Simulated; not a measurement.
```
CELL_PARAMETERS angstrom
      4.17207     0.00000     0.00000
      0.00000     4.17207     0.00000
      0.00000     0.00000    40.50660
ATOMIC_POSITIONS crystal
  Sr 0.00000 0.00000 0.00342
  O  0.50000 0.50000 0.99763
  Zr 0.50000 0.50000 0.05254
  O  0.50000 0.00000 0.04684
  O  0.00000 0.50000 0.04684
  Sr 0.00000 0.00000 0.10961
  O  0.50000 0.50000 0.10199
  Zr 0.50000 0.50000 0.15660
  O  0.50000 0.00000 0.15135
  O  0.00000 0.50000 0.15135
  Sr 0.00000 0.00000 0.21410
  O  0.50000 0.50000 0.20630
  Zr 0.50000 0.50000 0.26021
  O  0.50000 0.00000 0.25456
  O  0.00000 0.50000 0.25456
  K  0.00000 0.00000 0.31201
  O  0.50000 0.50000 0.31195
  Ta 0.50000 0.50000 0.36009
  O  0.50000 0.00000 0.36072
  O  0.00000 0.50000 0.36072
  K  0.00000 0.00000 0.40974
  O  0.50000 0.50000 0.41010
  Ta 0.50000 0.50000 0.45847
  O  0.50000 0.00000 0.45908
  O  0.00000 0.50000 0.45908
  K  0.00000 0.00000 0.50781
  O  0.50000 0.50000 0.50830
  Ta 0.50000 0.50000 0.55669
  O  0.50000 0.00000 0.55730
  O  0.00000 0.50000 0.55730
  K  0.00000 0.00000 0.60600
  O  0.50000 0.50000 0.60651
  Ta 0.50000 0.50000 0.65490
  O  0.50000 0.00000 0.65551
  O  0.00000 0.50000 0.65551
  K  0.00000 0.00000 0.70419
  O  0.50000 0.50000 0.70472
  Ta 0.50000 0.50000 0.75312
  O  0.50000 0.00000 0.75372
  O  0.00000 0.50000 0.75372
  K  0.00000 0.00000 0.80231
  O  0.50000 0.50000 0.80293
  Ta 0.50000 0.50000 0.85139
  O  0.50000 0.00000 0.85196
  O  0.00000 0.50000 0.85196
  K  0.00000 0.00000 0.89999
  O  0.50000 0.50000 0.90111
  Ta 0.50000 0.50000 0.95026
  O  0.50000 0.00000 0.95153
  O  0.00000 0.50000 0.95153
```

These are PBE (plane waves to 420 eV, PAW) values and carry that method's errors. Spin–orbit coupling is left out; the runs are not spin-polarised. Its k-point mesh 9×9×1, Fermi–Dirac width 0.05 eV.

This cell holds two materials in layers. Name them. One sets the in-plane lattice: how far is the bulk of the other strained when held on it, in plane and along the normal?

A (001) superlattice of 3 unit cells of SrZrO3 and 7 of KTaO3 (both in the cubic perovskite type), in-plane lattice that of SrZrO3; the cell holds Sr3O30Zr3K7Ta7 (SrZrO3 held in this type, which need not be the stable form; untilted, as the cell's symmetry holds it, where a distortion can lie lower; ending in P4mm with a mean c/a of 0.97, so no longer cubic).
strain of bulk KTaO3 held on this lattice, in plane and along the normal: +3.66 %, then -1.21 %
